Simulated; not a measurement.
A structure of MoS2 on MoS2 on MoS2 on MoS2 on MoS2 on MoS2 (MoS2 trigonal-prismatic (1H)) off equilibrium:

```xyz
18
Lattice="3.1540 0.0000 0.0000 -1.5770 2.7314 0.0000 0.0000 0.0000 52.2200" Properties=species:S:1:pos:R:3 pbc="T T T"
S      1.5770     0.9105     9.0000
Mo     0.0000     1.8210    10.5600
S      1.5770     0.9105    12.1200
S      0.0000     1.8210    15.2200
Mo     0.0000     0.0000    16.7800
S      0.0000     1.8210    18.3400
S      3.1540     0.0000    21.4400
Mo     1.5770     0.9105    23.0000
S      3.1540     0.0000    24.5600
S      1.5770     0.9105    27.6600
Mo     0.0000     1.8210    29.2200
S      1.5770     0.9105    30.7800
S      0.0000     1.8210    33.8800
Mo     1.5770     2.7314    35.4400
S      0.0000     1.8210    37.0000
S      1.5770     2.7314    40.1000
Mo     1.5770     0.9105    41.6600
S      1.5770     2.7314    43.2200
```

All values below come from PBE+D3(BJ) (plane waves to 420 eV, PAW). Scalar-relativistic, without spin–orbit coupling; the runs are not spin-polarised. Its k-point mesh 12×12×1, Fermi–Dirac width 0.01 eV. A dipole correction is on.

### Question
What forces act on the atoms (eV/Å, in the order given)?

### Answer
| atom | Fx | Fy | Fz |
|---|---|---|---|
| S1 | 0.000 | 0.000 | -0.128 |
| Mo2 | 0.000 | 0.000 | 0.043 |
| S3 | 0.000 | 0.000 | 0.164 |
| S4 | 0.000 | 0.000 | -0.138 |
| Mo5 | 0.000 | 0.000 | -0.015 |
| S6 | 0.000 | 0.000 | 0.157 |
| S7 | 0.000 | 0.000 | -0.139 |
| Mo8 | 0.000 | 0.000 | -0.017 |
| S9 | 0.000 | 0.000 | 0.156 |
| S10 | 0.000 | 0.000 | -0.139 |
| Mo11 | 0.000 | 0.000 | -0.017 |
| S12 | 0.000 | 0.000 | 0.156 |
| S13 | 0.000 | 0.000 | -0.140 |
| Mo14 | 0.000 | 0.000 | -0.019 |
| S15 | 0.000 | 0.000 | 0.154 |
| S16 | 0.000 | 0.000 | -0.155 |
| Mo17 | 0.000 | 0.000 | -0.060 |
| S18 | 0.000 | 0.000 | 0.135 |
